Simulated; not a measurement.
Start from InAs in the zinc blende structure (space group F-43m, No. 216; a = 6.186 Å).

The other end (x = 1) is GaAs in the zinc blende structure (space group F-43m, No. 216): 23.71 Å³/atom, gap 0.16 eV.

Computed with PBE, PAW, 420 eV (no SOC).

Perturbation: Ga replaces 25.0 % of the In, ordered in a cell of 8 atoms (starting symmetry Cm) and fully relaxed.

Starting cell:

```yaml
crystal:
  lattice:
    - [0.00000, -3.04103, -3.04103]
    - [-3.04103, -3.04103, 6.08206]
    - [-6.08206, 3.04103, -3.04103]
  atoms:
    - { symbol: As, position: [0.31250, 0.62500, 0.43750] }
    - { symbol: As, position: [0.81250, 0.62500, 0.93750] }
    - { symbol: As, position: [0.06250, 0.12500, 0.68750] }
    - { symbol: As, position: [0.56250, 0.12500, 0.18750] }
    - { symbol: In, position: [0.00000, 0.00000, 0.00000] }
    - { symbol: Ga, position: [0.50000, 0.00000, 0.50000] }
    - { symbol: In, position: [0.75000, 0.50000, 0.25000] }
    - { symbol: In, position: [0.25000, 0.50000, 0.75000] }
```

What happens to the mixing energy?

The mixing energy amounts to +0.01 eV/atom (to 0.01 eV only: unlike meshes or grids).

Estimate the effect on the deviation of the volume from the linear.

The deviation of the volume from the linear (Vegard-type) interpolation is -0.2 %.

What happens to the mean first-shell distances?

The mean first-shell distances comes out as In–As 2.667 Å (end compound 2.679 Å), Ga–As 2.532 Å (end compound 2.488 Å).

Each cell is one ordered arrangement of few atoms, which overstates ordering effects compared with a random alloy. Stability against distortions was not tested. All final runs are without spin polarisation. The zero or small gap of In3GaAs4, InAs and GaAs can change with the level of theory.
